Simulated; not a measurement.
**Several settings converged on the (110) slab of CsPbI3 (cut from a parent of space group no. 221; 10 atoms in the cell)**

```
CELL_PARAMETERS angstrom
      6.25855     0.00000     0.00000
      0.00000     8.85093     0.00000
      0.00000     0.00000    20.63819
ATOMIC_POSITIONS crystal
  Cs 0.00000 0.66197 0.44639
  Pb 0.50000 0.16197 0.44639
  I  0.50000 0.91197 0.33918
  I  0.50000 0.41197 0.33918
  I  0.00000 0.16197 0.44639
  Cs 0.00000 0.16197 0.66082
  Pb 0.50000 0.66197 0.66082
  I  0.50000 0.41197 0.55360
  I  0.50000 0.91197 0.55360
  I  0.00000 0.66197 0.66082
```

Base method: PBE (plane waves, PAW).

Base settings: basis.ecutwfc = 30.9 Ry; kpoints.mp_grid.grid = 2 2 1; hamiltonian.xc = pbe; hamiltonian.pseudopotentials = {kind: paw} (the program's default PAW files); scf.occupations.method = fermi_dirac; scf.occupations.width = 0.0007 Ry.

The count of work is k-points × plane waves × bands × iterations; it is no time. Core times come from one kind of shared machine, to one figure; runs under 30 s give none.

**The vacuum with a dipole correction**

In this ladder: efield.axis = 3; efield.dipole_correction = true.

The mesh stays at the base's, so the ladder's end is converged at best in this setting alone.

Only quantities that move along the ladder and can be compared are tabulated; the gap is left out on so coarse a mesh.

| vacuum between outermost atoms (Å) | largest difference of a force vector from the last step's (eV/Å) | count of work / last | core time / last (rough) |
|---|---|---|---|
| 8.0 | 0.009 | 0.49 | 0.5 |
| 10.0 | 0.001 | 0.52 | 0.6 |
| 14.0 | 0.000 | 0.64 | 0.6 |
| 20.0 | 0.000 | 1.0 | 1 |

Smallest vacuum between outermost atoms (Å) that holds the forces within 0.005 eV/Å of the last step, with all finer ones: 10.0; the step before is off by 0.009 eV/Å.

**The plane-wave cutoff**

The mesh stays at the base's, so the ladder's end is converged at best in this setting alone.

Only quantities that move along the ladder and can be compared are tabulated; the gap is left out on so coarse a mesh.

```tsv
basis.ecutwfc	free energy less the last step's (meV/atom)	largest difference of a force vector from the last step's (eV/Å)
15.4 Ry	4343.81	0.186
18.4 Ry	698.78	0.024
21.7 Ry	71.97	0.007
26.1 Ry	2.24	0.000
30.9 Ry	0.77	0.000
37.1 Ry	0.15	0.000
46.3 Ry	0.04	0.000
61.7 Ry	0.00	0.000
```

Coarsest basis.ecutwfc that holds the forces within 0.01 eV/Å of the last step, with all finer ones: 21.7 Ry; the step before is off by 0.024 eV/Å.

Coarsest basis.ecutwfc that holds the free energy within 5 meV/atom of the last step, with all finer ones: 26.1 Ry; the step before is off by 72 meV/atom.

On the base run: the starting cell has typed, rounded lattice constants, without a prior relaxation at this level. The slab is cut from that crystal, and its faces are unrelaxed. Its lattice was rescaled by up to half a per cent. Spin polarisation is off, though cut faces can carry moments; a gap of a slab can lie between surface states. In the base run, forces exceed 1 eV/Å.

Left out of this page: 1 run of the series unsound by tests on forces, stress, charge or solver warnings.

Keys are those of the program.
